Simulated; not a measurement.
Carrier properties of GaN (F-43m)

Input:

```
GaN
1.0
    0.00000     2.27441     2.27441
    2.27441     0.00000     2.27441
    2.27441     2.27441     0.00000
Ga N
1 1
Direct
  0.00000   0.00000   0.00000
  0.75000   0.75000   0.75000
```

Method: PBE, rigid bands (plane waves, PAW, scalar-relativistic). Condition of this run: functional PBE, cell relaxed with it. Geometry: cell and atoms relaxed with PBE.

```json
{
 "band_gap": "1.54 eV",
 "electron conductivity mass (300 K, dilute)": "0.154 mₑ",
 "hole conductivity mass (300 K, dilute)": "0.97 mₑ",
 "effective density of states N_c (300 K)": "1.4e18 cm⁻³",
 "effective density of states N_v (300 K)": "1.4e20 cm⁻³",
 "density_of_states_mass_electrons": "0.149 mₑ",
 "density_of_states_mass_holes": "3.1 mₑ",
 "Seebeck coefficient, n-type 1e19 cm⁻³, 300 K": "-92 μV/K",
 "best n-type power factor at 300 K for τ = 10 fs (best axis; densities from 1e16 to 1e21 cm⁻³ tried, whether or not they can be reached)": "1.47 μW/(cm·K²) at 3e18 cm⁻³",
 "Seebeck coefficient, p-type 1e19 cm⁻³, 300 K": "437 μV/K",
 "best p-type power factor at 300 K for τ = 10 fs (best axis; densities from 1e16 to 1e21 cm⁻³ tried, whether or not they can be reached)": "22 μW/(cm·K²) at 3e20 cm⁻³"
}
```

Rigid bands; masses and Seebeck coefficients take one relaxation time τ for all states and one kind of carrier; polarons and phonon drag are left out. Spin-orbit coupling is left out; where it splits the top of the valence band, N_v and the p-type Seebeck coefficient come out somewhat high without it.

GaN (F-43m) is not the form stable at room temperature and pressure; it is a metastable, high-pressure, high- or low-temperature or hypothetical form.
